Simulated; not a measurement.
Consider the following.

Host crystal: ScAl3, a metal or without a clear band gap (PBE).

End structure of H on the 1x1 (111) surface of ScAl3 (cut with top plane 3 Al + Sc), one in a 1x1 cell, started at the site 'hollow Al-Al-Sc over Al at depth 4.9 Å':

```yaml
crystal:
  lattice:
    - [5.80708, 0.00000, 0.00000]
    - [-2.90354, 5.02908, 0.00000]
    - [0.00000, 0.00000, 26.50000]
  atoms:
    - { symbol: Al, position: [0.32929, 0.16464, 0.36051] }
    - { symbol: Al, position: [0.83536, 0.16464, 0.36051] }
    - { symbol: Al, position: [0.83536, 0.67071, 0.36051] }
    - { symbol: Sc, position: [0.33333, 0.66667, 0.36631] }
    - { symbol: Al, position: [0.67185, 0.83592, 0.45346] }
    - { symbol: Al, position: [0.16408, 0.83592, 0.45346] }
    - { symbol: Al, position: [0.16408, 0.32815, 0.45346] }
    - { symbol: Sc, position: [0.66667, 0.33333, 0.45669] }
    - { symbol: Al, position: [0.99320, 0.49551, 0.54753] }
    - { symbol: Al, position: [0.49729, 0.50271, 0.54432] }
    - { symbol: Al, position: [0.50449, 0.00680, 0.54753] }
    - { symbol: Sc, position: [0.00116, 0.99884, 0.54313] }
    - { symbol: Al, position: [0.34620, 0.17425, 0.63785] }
    - { symbol: Al, position: [0.83942, 0.16058, 0.63876] }
    - { symbol: Al, position: [0.82575, 0.65380, 0.63785] }
    - { symbol: Sc, position: [0.33374, 0.66626, 0.63501] }
    - { symbol: H, position: [0.15604, 0.84396, 0.67218] }
```

Model: 17-atom slab, 7.4 Å thick at the start under the adsorbate (thin: gaps and levels are the slab's own), 6x6x1 mesh, Fermi-Dirac 0.1 eV, dipole correction, single point; on the structure that PBE left under its start's symmetry; no spin, no spin-orbit, no U, no dispersion correction. At the end the H sits in the hollow, 1.90 Å from two Al atoms and 2.04 Å from Sc. In PBE it is, or lies within 0.03 eV of, the lowest of the starts that converged; the order may differ at this level.

A negative adsorption energy means that the adsorbate is more stable on the surface than in its reference.

Task: Estimate the change of the step from the bottom to the top vacuum level, against the clean slab that r2SCAN, at the PBE geometry returns for this input.

Result: -0.21 eV

Task: Estimate the work function of the top face that r2SCAN, at the PBE geometry returns for this input.

Result: 4.13 eV

Task: Give the adsorption energy against ½ H2(g) at the same level at the level r2SCAN, at the PBE geometry.

Result: -0.42 eV

Task: Estimate the change of the work function that r2SCAN, at the PBE geometry returns for this input.

Result: -0.19 eV
